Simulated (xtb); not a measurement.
xtb 6.7.1, GFN1-xTB: Mg(NMe2)(acac)(OH2)2 (CC1=CC(C)=[O]->[Mg](<-[OH2])(<-[OH2])([O]1)[N](C)C), 30 atoms. The geometry is a generated start, not checked to be a minimum at this level.

```json
{
 "method": "GFN1-xTB",
 "--acc": "1 (default)",
 "--etemp (K)": "300 (default)",
 "detailed input (--input)": "none: ANC optimiser, Lindh (1995) Hessian, microcycle=20, maxdispl=1.0, hlow=0.01 (default)",
 "basis_functions": "86",
 "valence_electrons": "76"
}
```

```xyz
30

Mg    -1.1164     0.5735     0.3377
N      0.4712     1.4665     0.8537
C      0.5787     2.7826     1.4223
C      1.7714     0.9504     0.5371
H      1.2345     2.7805     2.3104
H      1.0173     3.5084     0.7116
H     -0.3999     3.1511     1.7312
H      2.3050     1.5897    -0.1883
H      2.4088     0.8810     1.4353
H      1.6763    -0.0433     0.1062
C      0.2178    -0.8523    -3.3210
C     -0.2366    -0.8886    -1.8790
C      0.0965    -1.9882    -1.0942
C     -0.2377    -2.0842     0.2557
C      0.2305    -3.3020     1.0233
O     -0.8842    -1.2150     0.8958
O     -0.9022     0.1003    -1.4680
H      0.7903    -1.7339    -3.5872
H     -0.6520    -0.7739    -3.9717
H      0.8272     0.0363    -3.4751
H      0.6575    -2.7929    -1.5411
H     -0.4521    -3.5051     1.8458
H      0.3081    -4.1741     0.3813
H      1.2142    -3.0921     1.4427
O     -2.2156     2.1629    -0.3751
H     -2.0833     1.9220    -1.2964
H     -1.4539     2.7082    -0.1487
O     -1.9697     0.8779     2.2055
H     -1.0017     0.9332     2.2751
H     -2.2001     0.0211     2.5752
```

The structure is relaxed from this start with --opt LEVEL for the levels crude, sloppy, loose, lax, normal, tight, vtight, extreme, once each. Up to the end of the extreme run atoms move by at most 3.3 Å along an axis.

Task: What is the loosest level that ends within 5 meV of the extreme run, and how many cycles does it take?

Result: normal: 208 cycles against 241, ending 0.41 meV above.

```json
[
 {"level": "crude", "cycles": "18", "energy above the extreme run (meV)": "1200", "gradient norm (eV/Å)": "0.36"},
 {"level": "sloppy", "cycles": "34", "energy above the extreme run (meV)": "1200", "gradient norm (eV/Å)": "0.29"},
 {"level": "loose", "cycles": "41", "energy above the extreme run (meV)": "1200", "gradient norm (eV/Å)": "0.14"},
 {"level": "lax", "cycles": "124", "energy above the extreme run (meV)": "56", "gradient norm (eV/Å)": "0.13"},
 {"level": "normal", "cycles": "208", "energy above the extreme run (meV)": "0.41", "gradient norm (eV/Å)": "0.037"},
 {"level": "tight", "cycles": "216", "energy above the extreme run (meV)": "0.14", "gradient norm (eV/Å)": "0.015"},
 {"level": "vtight", "cycles": "238", "energy above the extreme run (meV)": "under 0.01", "gradient norm (eV/Å)": "0.0019"},
 {"level": "extreme", "cycles": "241", "energy above the extreme run (meV)": "—", "gradient norm (eV/Å)": "0.0016"}
]
```
